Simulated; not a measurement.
In on the Si site in silicon (start: the Si site; 64-site cell, 2×2×2 shifted sampling), host crystal and elements as references (Δμ(Si) = 0.00 eV, Δμ(In) = 0.00 eV; In taken from its element, since no compound that bounds it was computed at this level; only phases computed here count, gases as isolated molecules at 0 K). Calculation: PBE, PAW (plane waves to 420 eV). In charge state −1 (not spin-polarised) the formation energy is 1.73 eV with the Fermi level at the valence-band maximum; take the Fermi level 0.30 eV above it, where this charge is the stable one. The crystal has 4.89 × 10^22 Si sites per cm³.

Q: Estimate the equilibrium concentration at 900 K in the dilute limit, leaving out vibrational entropy and degeneracy.

A: E_f = 1.73 + (−1)(0.3) = 1.43 eV; kT = 0.0776 eV; c = N exp(−E_f / kT) = 4.89 × 10^22 × exp(−18.4) ≈ 5 × 10^14 cm^-3. An error of 0.2 eV in E_f moves this by a factor of 13.
